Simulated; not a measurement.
A structure of fluorite-type CoSi2 (0 0 1) on Si0.75Ge0.25, ordered (0 0 1), half a monolayer of S at both interfaces (film strained to the substrate, faces as cut) off equilibrium:

```
CELL_PARAMETERS angstrom
      5.53244    -0.00032    -0.03883
     -0.00010     5.53254    -0.07180
     -2.97639    -0.41091    26.96297
ATOMIC_POSITIONS crystal
  Ge 0.99190 0.89651 0.09425
  Si 0.48834 0.39568 0.09250
  Ge 0.44659 0.90663 0.98902
  Si 0.90979 0.37767 0.98573
  Si 0.19402 0.14884 0.04099
  Si 0.71694 0.63888 0.04172
  Ge 0.10324 0.92433 0.29879
  Si 0.60647 0.42299 0.29900
  Si 0.76598 0.15882 0.14483
  Si 0.27149 0.64531 0.14496
  Ge 0.54736 0.91001 0.19667
  Si 0.04699 0.40990 0.19576
  Si 0.32416 0.17350 0.24763
  Si 0.82756 0.65904 0.24748
  Ge 0.19571 0.95572 0.50611
  Si 0.73286 0.43925 0.51172
  Si 0.88216 0.18238 0.35103
  Si 0.38835 0.68085 0.34957
  Ge 0.66072 0.93678 0.40473
  Si 0.16831 0.43887 0.39919
  Si 0.43405 0.21640 0.45482
  Si 0.94769 0.66599 0.45287
  Co 0.99376 0.65076 0.74179
  Co 0.49408 0.15182 0.74137
  Co 0.43512 0.64104 0.64281
  Co 0.93544 0.13737 0.64321
  Co 0.12198 0.64865 0.93395
  Co 0.60443 0.18040 0.93319
  Co 0.54872 0.66423 0.83812
  Co 0.05094 0.16487 0.83835
  Si 0.21535 0.89752 0.69428
  Si 0.71608 0.39865 0.69388
  Si 0.71809 0.89256 0.69604
  Si 0.21466 0.39370 0.69284
  Si 0.64160 0.90160 0.60239
  Si 0.13571 0.39518 0.59524
  Si 0.15131 0.88158 0.59728
  Si 0.62149 0.35087 0.59634
  Si 0.32552 0.91851 0.88681
  Si 0.82676 0.42066 0.88660
  Si 0.83658 0.91468 0.88979
  Si 0.33408 0.41220 0.88266
  Si 0.77169 0.90922 0.79139
  Si 0.27073 0.40753 0.78884
  Si 0.27217 0.90756 0.79003
  Si 0.77251 0.40635 0.79007
  S  0.60900 0.82830 0.52139
  S  0.38086 0.42317 0.97388
```

These are PBE (plane waves to 420 eV, PAW) values and carry that method's errors. Spin–orbit coupling is left out; the runs are not spin-polarised. Its k-point mesh 5×5×1, Fermi–Dirac width 0.05 eV.

Q: What forces act on the atoms (eV/Å, in the order given), and what is the pressure?

A: 
```
atom      Fx      Fy      Fz
----  ------  ------  ------
Ge1   -0.027  -0.009   0.007
Si2   -0.005  -0.014  -0.006
Ge3   -0.018   0.042   0.033
Si4    0.015   0.019   0.013
Si5    0.008  -0.010  -0.018
Si6    0.009   0.014   0.003
Ge7   -0.002  -0.009   0.007
Si8   -0.002  -0.003   0.018
Si9    0.002   0.020   0.007
Si10   0.013   0.016   0.003
Ge11  -0.006  -0.012   0.001
Si12  -0.008  -0.010   0.002
Si13   0.016   0.031   0.003
Si14   0.005  -0.007   0.001
Ge15   0.003   0.029   0.066
Si16  -0.158   0.193  -0.020
Si17  -0.012   0.005   0.014
Si18   0.012  -0.018   0.000
Ge19   0.031   0.002  -0.042
Si20  -0.020   0.013  -0.066
Si21  -0.033  -0.019   0.022
Si22   0.005  -0.076   0.019
Co23   0.026   0.005  -0.028
Co24  -0.023   0.012  -0.036
Co25   0.092   0.016  -0.049
Co26  -0.046   0.013  -0.062
Co27  -0.004  -0.017   0.026
Co28  -0.025  -0.014  -0.022
Co29   0.005   0.000  -0.005
Co30  -0.007  -0.005  -0.023
Si31  -0.022  -0.011   0.044
Si32  -0.005   0.001   0.000
Si33   0.040  -0.012  -0.051
Si34   0.007   0.014   0.030
Si35  -0.025   0.065   0.044
Si36   0.105  -0.020   0.081
Si37  -0.075   0.054  -0.053
Si38   0.042  -0.041  -0.014
Si39   0.005  -0.007  -0.015
Si40   0.018  -0.002  -0.004
Si41   0.002  -0.009  -0.001
Si42  -0.008  -0.003  -0.008
Si43   0.009  -0.008   0.025
Si44   0.008   0.006   0.012
Si45  -0.004  -0.003   0.014
Si46  -0.006   0.009   0.010
S47    0.059  -0.218   0.025
S48    0.008  -0.021  -0.006
```

Pressure: -1.77 GPa.
